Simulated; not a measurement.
Step by step: formation energy of C_i in Ni (fcc, Fm-3m)

This concerns the formation energy of C_i in Ni (fcc, Fm-3m). Reaction: C (graphite) + 32 Ni (fcc) → cell A.

A: a supercell of 32 sites of Ni (fcc, Fm-3m) with C off the lattice sites (6 Ni at 1.83 Å); spin state with PBE: parallel moments, net moment 16.7 μB a cell.

Setting: static, neutral cells (PAW) whose structures rest at the PBE+D3(BJ) level. The program runs with its default PAW set. Other levels take these structures. The lattices are those relaxed with PBE+D3(BJ), and cell A keeps the lattice of the Ni host, with only its atoms relaxed. This lattice is compressed for plain PBE, which raises the cost of fitting C in, and stretched for LDA, which lowers it, so part of the gap between the two levels is strain. Larger cells are relaxed from a start prepared with the learned potential CHGNet, on a coarser mesh till forces fall under 0.03 eV/Å, which some starts already meet. A dispersion term (D3(BJ), or D4 for r2SCAN) was computed beside these levels and is taken off wherever the name lacks it. Spin states are those reached from the starting moments, not proven ground states. Mesh and cell size may move defect energies by 0.1 eV or more. Cell A has symmetry Pm-3m within 0.02 Å and got no random move, so less symmetric positions, which may lie lower, weren't tried.

Total energies of the cells in eV, at zero smearing width. They compare only within one column; the weights balance every element.

```csv
cell,atoms,weight,PBE,LDA
A: Ni:C_i,33,+1,-187120.73075,-184990.51487
C (graphite),4,−1/4,-1003.71719,-971.91362
Ni (fcc),32,−1,-186870.86131,-184747.53093
```

PBE: (-187120.73075) − 1/4 × (-1003.71719) − (-186870.86131) = 1.060 eV.

LDA: (-184990.51487) − 1/4 × (-971.91362) − (-184747.53093) = -0.006 eV.

What follows from the PBE value: With the reservoirs of the reaction as written, at this fixed, compressed lattice, and without entropy terms or charged states, the share of sites that hold the defect in equilibrium is exp(−1.06 eV/k_BT) = 4.5×10^-6 at 1000 K.
